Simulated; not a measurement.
## A computed series for PbTe: response to strain

Take PbTe in the rock salt structure (space group Fm-3m, No. 225; a = 6.569 Å) as the base. Axes: x, y, z lie along the cube axes.

Strains are applied to the cell and any free atomic positions relax.

Computed with DFT with PBE, PAW potentials and a 420 eV plane-wave cutoff, without spin-orbit coupling.

Candidates:
(a) tensor shear ε_xy = +1.43 %
(b) tensor shear ε_xy = +1.14 %
(c) tensor shear ε_xy = +0.57 %
(d) tensor shear ε_xy = +0.86 %
(e) tensor shear ε_xy = +0.29 %

For the base:

The band gap is 0.83 eV.

**Question.** Order them by band gap, lowest first.

**Answer.** (a) tensor shear ε_xy = +1.43 % (0.69 eV), (b) tensor shear ε_xy = +1.14 % (0.72 eV), (d) tensor shear ε_xy = +0.86 % (0.75 eV), (c) tensor shear ε_xy = +0.57 % (0.78 eV), (e) tensor shear ε_xy = +0.29 % (0.80 eV)

With Pb and Te present, leaving out spin-orbit coupling can change the band edges. Gaps are Kohn–Sham eigenvalue differences; semilocal functionals usually give less than the measured gap. No phonon test of stability was made.
